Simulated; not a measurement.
```yaml
crystal:
  lattice:
    - [0.00000, 6.02324, 6.02324]
    - [6.02324, 0.00000, 6.02324]
    - [6.02324, 6.02324, 0.00000]
  atoms:
    - { symbol: In, position: [0.99873, 0.00127, 0.99873] }
    - { symbol: In, position: [0.99873, 0.00127, 0.50127] }
    - { symbol: In, position: [0.00000, 0.50000, 0.00000] }
    - { symbol: In, position: [0.99873, 0.49873, 0.50127] }
    - { symbol: In, position: [0.50127, 0.00127, 0.99873] }
    - { symbol: B, position: [0.50000, 0.00000, 0.50000] }
    - { symbol: In, position: [0.50127, 0.49873, 0.99873] }
    - { symbol: In, position: [0.50127, 0.49873, 0.50127] }
    - { symbol: As, position: [0.12488, 0.12536, 0.12488] }
    - { symbol: As, position: [0.17586, 0.10805, 0.60805] }
    - { symbol: As, position: [0.12488, 0.62488, 0.12488] }
    - { symbol: As, position: [0.12488, 0.62488, 0.62536] }
    - { symbol: As, position: [0.60805, 0.10805, 0.17586] }
    - { symbol: As, position: [0.60805, 0.10805, 0.60805] }
    - { symbol: As, position: [0.62536, 0.62488, 0.12488] }
    - { symbol: As, position: [0.60805, 0.67586, 0.60805] }
```

The mixing enthalpy is taken against the end members in the zinc blende type, relaxed in the same cell and mesh.

Values marked by level come from PBE (plane waves to 420 eV, PAW); HSE06 (plane waves to 420 eV, PAW). Geometries and values that name no level are of the first. Spin–orbit coupling is left out; PBE gaps are too small against experiment. Its k-point mesh 4×4×4, Fermi–Dirac width 0.01 eV. HSE06 ran on meshes of its own (3×3×3); its edges and gaps are taken over the mesh and over extra points off it, mostly where PBE has its edges.

Problem. Give the composition and order of this alloy cell, and its volume, bond lengths, mixing enthalpy and gap.

Solution. A 16-atom cell of (In,B)As started in the zinc blende structure, site fractions In 0.875, B 0.125, short-range order -0.14 among the nearest mixed sites of the first mixed sublattice (0 is random, a negative value favours unlike neighbours), space group F-43m at the end, an ordered arrangement that its symmetry holds.
```
Quantity                                                                                                Value
----------------------------------------------------------  -------------------------------------------------
volume per atom                                                                                      27.32 Å³
As–In bonds (within 1.22 times the sum of covalent radii)        2.668 Å on average, from 2.606 to 2.739 (28)
As–B bonds (within 1.22 times the sum of covalent radii)          2.254 Å on average, from 2.254 to 2.254 (4)
mixing enthalpy per site of the mixed sublattice                                                      249 meV
departure of the mean lattice parameter from Vegard's line  under 0.15 %, inside the noise of the relaxations
PBE gap over the mesh and listed points off it                                            closed or nearly so
HSE06 gap (3×3×3 mesh)                                                                                 closed
```
